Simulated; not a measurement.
# Response to strain in Bi

The parent structure is Bi (space group R-3m, No. 166; relaxed with 0.1 eV smearing).

```
CELL_PARAMETERS angstrom
      2.23652     1.29126     3.75518
     -2.23652     1.29126     3.75518
      0.00000    -2.58251     3.75518
ATOMIC_POSITIONS crystal
  Bi 0.24017 0.24017 0.24017
  Bi 0.75983 0.75983 0.75983
```

Cartesian axes are those of the cell as printed.

Strains are applied to the cell and any free atomic positions relax; under biaxial strain the out-of-plane vector relaxes too.

All numbers come from plane-wave PAW DFT at the PBEsol-D3(BJ) level (unnamed code 420 eV), no spin-orbit coupling, earlier PAW set.

Notes on the quantities. pressure: mean of the normal stresses, compression positive; energy relative to the base: free energy F.

```json
[
 {"change": "base", "volume per atom": "32.53 Å³", "pressure": "0.0 GPa", "energy relative to the base": "0 meV/atom"},
 {"change": "biaxial strain −4.80 %, plane normal [001], relaxed out of plane", "volume per atom": "31.51 Å³", "pressure": "1.1 GPa", "energy relative to the base": "+21 meV/atom"},
 {"change": "biaxial strain −3.28 %, plane normal [001], relaxed out of plane", "volume per atom": "31.85 Å³", "pressure": "1.0 GPa", "energy relative to the base": "+12 meV/atom"},
 {"change": "biaxial strain +3.97 %, plane normal [001], relaxed out of plane", "volume per atom": "32.18 Å³", "pressure": "-0.6 GPa", "energy relative to the base": "+15 meV/atom"},
 {"change": "isotropic strain +4.80 %", "volume per atom": "37.45 Å³", "pressure": "-4.8 GPa", "energy relative to the base": "+84 meV/atom"},
 {"change": "uniaxial strain ε_xx = −2.77 %", "volume per atom": "31.63 Å³", "pressure": "1.5 GPa", "energy relative to the base": "+6.3 meV/atom"},
 {"change": "uniaxial strain ε_yy = +1.99 %", "volume per atom": "33.18 Å³", "pressure": "-1.0 GPa", "energy relative to the base": "+3.1 meV/atom"},
 {"change": "uniaxial strain ε_zz = +2.54 %", "volume per atom": "33.36 Å³", "pressure": "-1.0 GPa", "energy relative to the base": "+3.4 meV/atom"}
]
```

At +3.97 % biaxial strain the layered A7 distortion vanishes on relaxation: each atom ends with six equal neighbours at 3.19 Å, in a rhombohedrally distorted simple cubic lattice. That row is therefore a different structure from the parent, which is why its volume lies below the base's despite the in-plane stretch.

No phonon test of stability was made.
